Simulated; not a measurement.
Take CdS in the zinc blende structure (space group F-43m, No. 216; a = 5.9267 Å) as the base. Axes: x, y, z lie along the cube axes.

The values are results of PBE, no spin-orbit coupling, not measurements.

Strains are applied to the cell and any free atomic positions relax.

One change was made to it. Results:

The energy goes up by 1.2 meV/atom; the shortest interatomic distance falls by 0.0128 Å, from 2.566 Å to 2.554 Å; the pressure (mean of the normal stresses, compression positive) goes from zero to 0.83 GPa; the valence-band top at Γ (three highest levels, from the VBM) changes from 0.00, 0.00, 0.00 eV to 0.00, -0.04, -0.04 eV.

### Question
What was done to the base?
A) uniaxial strain ε_zz = −2.50 %
B) uniaxial strain ε_zz = −1.50 %
C) uniaxial strain ε_zz = −2.00 %
D) uniaxial strain ε_zz = +2.50 %

### Answer
B, uniaxial strain ε_zz = −1.50 %. For comparison, the valence-band top at Γ in the other runs: uniaxial strain ε_zz = +2.50 % gives 0.00, 0.00, -0.07 eV; uniaxial strain ε_zz = −2.00 % gives 0.00, -0.06, -0.06 eV; uniaxial strain ε_zz = −2.50 % gives 0.00, -0.07, -0.07 eV.

The levels and masses belong to the bands next to the band gap. Whether these cells are dynamically stable was not tested.
